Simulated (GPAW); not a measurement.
GPAW 25.7.0, DFT, PBE, plane waves, PAW datasets of gpaw-data 1.0.1: diamond, atoms displaced, 2 atoms. Basis and mesh were picked for this test and aren't claimed converged.

```python
from ase import Atoms
from ase.parallel import parprint
from gpaw import GPAW

atoms = Atoms(
    'C2',
    cell=
    [[0.0000000, 1.7835000, 1.7835000],
     [1.7835000, 0.0000000, 1.7835000],
     [1.7835000, 1.7835000, 0.0000000]],
    scaled_positions=
    [[0.0095680, 0.0082650, 0.9958210],
     [0.2542810, 0.2429370, 0.2363070]],
    pbc=True)
atoms.calc = GPAW(
    mode={'name': 'pw', 'ecut': 500},
    xc='PBE',
    kpts={'size': [10, 10, 10], 'gamma': True},
    occupations={'name': 'fermi-dirac', 'width': 0.001},
    convergence={'density': 1e-05},
    maxiter=150,
    parallel={'kpt': 4, 'band': 1, 'domain': 1, 'sl_auto': False, 'augment_grids': True},
    nbands='200%',
    txt='-')
parprint('free energy', atoms.get_potential_energy(force_consistent=True))
parprint('forces', atoms.get_forces().tolist())
```

```bash
OMP_NUM_THREADS=1 mpirun -np 4 gpaw python run.py
```

The program reports k-points after symmetry: 504, bands: 8, electrons: 8, plane waves: 302, coarse grid: 14*14*14, symmetry operations: 1.

Hardware: AMD EPYC (Zen 5), 96 cores on 1 socket, no SMT, 12 L3 cache groups; 94 cores' worth of CPU time may be used.

On 4 ranks this takes 6.1 s. Wall times, medians of two to five repeats, each run alone on the node (launch to exit). Processes are pinned to neighbouring cores unless said otherwise. The times hold for this build (conda-forge: Open MPI, OpenMP, OpenBLAS, FFTW, ScaLAPACK, ELPA). Scratch files lie in a memory file system.

### Question
Make this run faster without changing its result beyond 1.0 meV/atom in energy, 10 meV/Å in forces (largest component). Keep to 4 cores.

### Answer
One answer among several that fit: going from nbands = 200% to nbands = 130%, the fastest among the values tried that keep the result.

```diff
-    nbands='200%',
+    nbands='130%',
```

Time: 6.1 s to 4.4 s (1.4× as fast). The largest move is in the band solver (Davidson, Orthonormalize): 3.4 s to 1.8 s. Most of it follows the count of iterations, 22 against 14. What the program resolved moves too: bands from 8 to 6. These two results differ by: energy under 0.001 meV/atom, forces (largest component) 0.39 meV/Å. Others tried: nbands = 160% (4.8 s); nbands = 105% (4.9 s); nbands = 8 (default) (6.1 s).
